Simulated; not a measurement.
# Effective masses and thermopower of InP (I-4m2)

Consider the following.

```
InP
1.0
    0.00000     2.92145     2.98890
    2.92145     0.00000     2.98890
    2.92145     2.92145     0.00000
In P
1 1
Direct
  0.00000   0.00000   0.00000
  0.25000   0.25000   0.25000
```

Calculation: PBE with spin-orbit coupling, rigid bands (plane waves, PAW). Condition of this run: uniaxial stress along [001] of -1 GPa (compression positive) (the target of the relaxation). How the cell was made: cell and atoms relaxed with PBEsol, then loaded as said.

| Item | Result |
|---|---|
| band gap | 0.58 eV |
| electron conductivity mass (300 K, dilute) | 0.060 (x), 0.060 (y), 0.066 (z) mₑ |
| hole conductivity mass (300 K, dilute) | 0.45 (x), 0.45 (y), 0.61 (z) mₑ |
| effective density of states N_c (300 K) | 3.5e17 cm⁻³ |
| effective density of states N_v (300 K) | 1.1e19 cm⁻³ |
| density-of-states mass, electrons | 0.058 mₑ |
| density-of-states mass, holes | 0.59 mₑ |
| Seebeck coefficient, n-type 1e19 cm⁻³, 300 K | -46 μV/K |
| Seebeck coefficient, p-type 1e19 cm⁻³, 300 K | 296 μV/K |
| best p-type power factor at 300 K for τ = 10 fs (best axis; densities from 1e16 to 1e21 cm⁻³ tried, whether or not they can be reached) | 12.6 μW/(cm·K²) at 3e20 cm⁻³ |

Rigid bands; masses and Seebeck coefficients take one relaxation time τ for all states and one kind of carrier; polarons and phonon drag are left out. Geometry: cell and atoms relaxed with PBEsol.
